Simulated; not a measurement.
A computed series for HgS: response to strain

Consider HgS in the zinc blende structure (space group F-43m, No. 216; a = 5.992 Å). Axes: x, y, z lie along the cube axes.

Strains are applied to the cell and any free atomic positions relax; under biaxial strain the out-of-plane vector relaxes too.

Method: PBE (plane waves to 420 eV, PAW, scalar-relativistic without spin-orbit coupling).

Notes on the quantities. energy relative to the base: free energy F; pressure: mean of the normal stresses, compression positive.

```tsv
variant	volume per atom	energy relative to the base	pressure
base	26.89 Å³	0 meV/atom	0.0 GPa
biaxial strain −2.50 %, plane normal [001], relaxed out of plane	___	___	___
biaxial strain −2.00 %, plane normal [001], relaxed out of plane	26.57 Å³	+2.8 meV/atom	0.6 GPa
biaxial strain −1.50 %, plane normal [001], relaxed out of plane	26.65 Å³	+1.6 meV/atom	0.4 GPa
biaxial strain +0.50 %, plane normal [001], relaxed out of plane	26.96 Å³	+0.2 meV/atom	-0.1 GPa
biaxial strain +1.00 %, plane normal [001], relaxed out of plane	27.02 Å³	+0.7 meV/atom	-0.3 GPa
biaxial strain +1.50 %, plane normal [001], relaxed out of plane	27.08 Å³	+1.5 meV/atom	-0.4 GPa
biaxial strain +2.00 %, plane normal [001], relaxed out of plane	27.14 Å³	+2.6 meV/atom	-0.5 GPa
biaxial strain +2.50 %, plane normal [001], relaxed out of plane	27.20 Å³	+4.1 meV/atom	-0.6 GPa
biaxial strain +3.00 %, plane normal [001], relaxed out of plane	27.25 Å³	+5.9 meV/atom	-0.8 GPa
```

Task: Some entries are withheld; estimate them.

Result: 
- biaxial strain −2.50 %, plane normal [001], relaxed out of plane, volume per atom: 26.48 Å³
- biaxial strain −2.50 %, plane normal [001], relaxed out of plane, energy relative to the base: +4.4 meV/atom
- biaxial strain −2.50 %, plane normal [001], relaxed out of plane, pressure: 0.7 GPa

The mesh was chosen for an insulator and is coarse for the gapless case. Whether these cells are dynamically stable was not tested. All final runs are without spin polarisation.

The program is a quantum-chemistry and plane-wave code.
